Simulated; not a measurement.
Consider CdS in the zinc blende structure (space group F-43m, No. 216; a = 5.927 Å). Axes: x, y, z lie along the cube axes.

Method: PBE/PAW, spin-orbit coupling left out.

Before the change:

| Item | Result |
|---|---|
| Volume per atom | 26.02 Å³ |
| Band gap | 1.04 eV |
| Electron mass | 0.12 mₑ (at Γ) |

Now apply this change: compressive biaxial strain of 3.00 % in the plane normal to [001], as in epitaxy on a mismatched substrate; the out-of-plane cell vector and the atoms relax.

Task: What does the calculation give for the volume per atom, band gap and electron mass after the change?

Result: The volume per atom shrinks by 0.53 Å³ to 25.49 Å³; the band gap falls by 0.04 eV to 1.00 eV; the electron mass changes from 0.12 mₑ (at Γ) to 0.13 mₑ out of plane, 0.12 mₑ in plane (at Γ).

Masses are band curvatures over ±0.01 Å⁻¹ around the edge. Stability against distortions was not tested.
